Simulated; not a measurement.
## Convergence test for the (101) slab of Ni3Fe (cut from a parent of space group no. 221; 12 atoms in the cell)

```
CELL_PARAMETERS angstrom
      3.60325     0.00000     0.00000
      0.00000     5.09577     0.00000
      0.00000     0.00000    20.27550
ATOMIC_POSITIONS crystal
  Fe 0.00000 0.45816 0.40715
  Fe 0.00000 0.95816 0.53095
  Fe 0.00000 0.45816 0.65476
  Ni 0.50000 0.20816 0.34524
  Ni 0.00000 0.95816 0.40715
  Ni 0.50000 0.70816 0.34524
  Ni 0.50000 0.70816 0.46905
  Ni 0.00000 0.45816 0.53095
  Ni 0.50000 0.20816 0.46905
  Ni 0.50000 0.20816 0.59285
  Ni 0.00000 0.95816 0.65476
  Ni 0.50000 0.70816 0.59285
```
Moments meant for the start (each program seeds them in its own way; μB, in the order of the atoms Fe Fe Fe Ni Ni Ni Ni Ni Ni Ni Ni Ni): 4.0 4.0 4.0 2.0 2.0 2.0 2.0 2.0 2.0 2.0 2.0 2.0.

Level of theory: PBE, PAW files (plane waves).

The starting cell has typed, rounded lattice constants, without a prior relaxation at this level. The slab is cut from that crystal, and its faces are unrelaxed. Its lattice was rescaled in the plane by a random factor within 2.5 % of one. The magnetic order is the one reached from the typed start; others were not searched systematically. The two faces of this cut differ, and no dipole correction was used.

Held fixed: basis.ecutwfc = 420 eV; hamiltonian.xc = pbe; hamiltonian.pseudopotentials = {kind: paw} (the program's default PAW files); magnetization.spin_polarized = true; scf.occupations.method = cold; scf.occupations.width = 0.136 eV.

ΔF is the free energy per atom less that of the last row (14 10 1).

The magnetic state is not the same in all runs (site moments differ, or a search went on to a lower state), so steps between rows are not convergence errors alone.

These are the values that this program gave, and no reference: magnetic slabs can end in a higher state.

```json
[
 {"kpoints.mp_grid.grid": "1 1 1", "ΔF (meV/atom)": "-78.7", "largest force (eV/Å)": "0.675", "size of the net moment (μB/atom)": "1.00", "k-points": "1", "iterations": "53"},
 {"kpoints.mp_grid.grid": "2 1 1", "ΔF (meV/atom)": "306.8", "largest force (eV/Å)": "0.762", "size of the net moment (μB/atom)": "1.30", "k-points": "2", "iterations": "34"},
 {"kpoints.mp_grid.grid": "2 2 1", "ΔF (meV/atom)": "25.8", "largest force (eV/Å)": "0.910", "size of the net moment (μB/atom)": "1.31", "k-points": "4", "iterations": "25"},
 {"kpoints.mp_grid.grid": "3 2 1", "ΔF (meV/atom)": "-15.9", "largest force (eV/Å)": "0.940", "size of the net moment (μB/atom)": "1.21", "k-points": "4", "iterations": "27"},
 {"kpoints.mp_grid.grid": "4 3 1", "ΔF (meV/atom)": "-3.8", "largest force (eV/Å)": "0.948", "size of the net moment (μB/atom)": "1.31", "k-points": "6", "iterations": "22"},
 {"kpoints.mp_grid.grid": "5 4 1", "ΔF (meV/atom)": "-4.1", "largest force (eV/Å)": "0.952", "size of the net moment (μB/atom)": "1.29", "k-points": "9", "iterations": "23"},
 {"kpoints.mp_grid.grid": "6 5 1", "ΔF (meV/atom)": "-1.48", "largest force (eV/Å)": "0.964", "size of the net moment (μB/atom)": "1.28", "k-points": "12", "iterations": "23"},
 {"kpoints.mp_grid.grid": "7 5 1", "ΔF (meV/atom)": "-1.96", "largest force (eV/Å)": "0.938", "size of the net moment (μB/atom)": "1.30", "k-points": "12", "iterations": "23"},
 {"kpoints.mp_grid.grid": "9 6 1", "ΔF (meV/atom)": "-0.85", "largest force (eV/Å)": "0.952", "size of the net moment (μB/atom)": "1.29", "k-points": "20", "iterations": "23"},
 {"kpoints.mp_grid.grid": "10 7 1", "ΔF (meV/atom)": "0.12", "largest force (eV/Å)": "0.967", "size of the net moment (μB/atom)": "1.26", "k-points": "24", "iterations": "23"},
 {"kpoints.mp_grid.grid": "12 9 1", "ΔF (meV/atom)": "0.05", "largest force (eV/Å)": "0.948", "size of the net moment (μB/atom)": "1.28", "k-points": "35", "iterations": "26"},
 {"kpoints.mp_grid.grid": "14 10 1", "ΔF (meV/atom)": "0.00", "largest force (eV/Å)": "0.947", "size of the net moment (μB/atom)": "1.27", "k-points": "48", "iterations": "27"}
]
```

Energy within 0.5 meV/atom of the last row: from kpoints.mp_grid.grid = 10 7 1 on; the one before it is off by 0.85 meV/atom.

Keys are those of the program.
